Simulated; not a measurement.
Troubleshooting the program: a failed run on Cr2O3 (R-3c, 10 atoms in the cell). The aim is a self-consistent single point with DFT, PBE, plane waves, PAW files.

Cell that was meant: a = 5.4316 Å, b = 5.4316 Å, c = 5.4316 Å, α = 55.75°, β = 55.75°, γ = 55.75°.

Part of the input:

Input:
```yaml
    - [2.539398, 1.466122, 4.572162]
    - [-2.539398, 1.466122, 4.572162]
    - [0.000000, -2.932245, 4.572162]
 atoms:
    - { symbol: Cr, position: [0.349850, 0.349850, 0.349850], spin: 3.0 }
    - { symbol: Cr, position: [0.650150, 0.650150, 0.650150], spin: 3.0 }
    - { symbol: Cr, position: [0.150150, 0.150150, 0.150150], spin: 3.0 }
[...]
hamiltonian:
  xc: pbe
  pseudopotentials:
    kind: paw
magnetization:
  spin_polarized: true
scf:
```

Output (repeated stretches shortened):

```
Error: YAML parse error: error: line 3 column 3: crystal: missing field `atoms` (a structure is typed as `lattice` and `atoms`, a molecule's as `atoms` in Å alone, or read from a run's directory, `checkpoint`)
 --> <input>:3:3
  |
1 | # Cr2O3
2 | crystal:
3 |   lattice:
  |   ^ crystal: missing field `atoms` (a structure is typed as `lattice` and `atoms`, a molecule's as `atoms` in Å alone, or read from a run's directory, `checkpoint`)
4 |     - [2.539398, 1.466122, 4.572162]
5 |     - [-2.539398, 1.466122, 4.572162]
  |
```

**Question.** Read the log: what does the program object to, and what is the fix?

**Answer.** The fault is broken indentation. In YAML the indentation decides which section a key belongs to. To fix it, restore the indentation. The program stopped before any SCF iteration.

An input that runs soundly differs in these lines (not the only fix; some lines may just follow from the change or write a value another way):
```diff
- atoms:
+  atoms:
```

With that input, the run converged in 11 iterations: free energy E − TS (on the zero of these files) -16920.0536 eV; pressure -5.70 GPa; largest force (vector length) 0.074 eV/Å; size of the cell's spin moment 12.00 μB (DFT, PBE, plane waves, PAW files).

On the sound input: the starting cell comes from a database of computed structures (which also holds hypothetical and non-ambient phases and stackings), without a prior relaxation at this level. Its lattice was rescaled by a random factor within 2.5 % of one. The run is ferromagnetic, as typed (all Cr moments parallel), whereas real Cr2O3 is antiferromagnetic in its ground state; other orders were not searched systematically. The program warned that, by what it read of turns of the moments, another magnetic order lies lower. With a pressure of about -6 GPa the cell is away from its equilibrium volume at this level. The program's pressure includes its estimate of the finite-basis (Pulay) stress.
